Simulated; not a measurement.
A periodic cell of MgO (rock salt) whose third vector is tilted, so that it holds one planar fault; atoms relaxed along the normal.

```xyz
20
Lattice="4.2536 0.0000 0.0000 0.0000 3.0078 0.0000 0.0000 2.2558 15.0388" Properties=species:S:1:pos:R:3 pbc="T T T"
Mg     0.0000     0.0000    14.1336
O      2.1268     0.0000    14.1346
Mg     2.1268     1.5039     0.9053
O      0.0000     1.5039     0.9043
Mg     0.0000     0.0000     2.3030
O      2.1268     0.0000     2.3139
Mg     2.1268     1.5039     3.8201
O      0.0000     1.5039     3.8161
Mg     0.0000     0.0000     5.2902
O      2.1268     0.0000     5.2918
Mg     2.1268     1.5039     6.7797
O      0.0000     1.5039     6.7789
Mg     0.0000     0.0000     8.2591
O      2.1268     0.0000     8.2599
Mg     2.1268     1.5039     9.7487
O      0.0000     1.5039     9.7471
Mg     0.0000     0.0000    11.2187
O      2.1268     0.0000    11.2227
Mg     2.1268     1.5039    12.7359
O      0.0000     1.5039    12.7249
```

k-points: Γ-centred 6×9×2 mesh; occupations: Fermi-Dirac, 0.050 eV; spin polarisation not allowed. Scalar-relativistic, no spin-orbit coupling.

Task: By how much is the crystal slipped, and what fault energy does PBE give against the unslipped cell?

Result: On the {110} plane the upper crystal moved by 9/12 of 1/2<110>, a shift of (0.00, 2.26) Å; the fault energy is 725 mJ/m² at the held height of the stack.
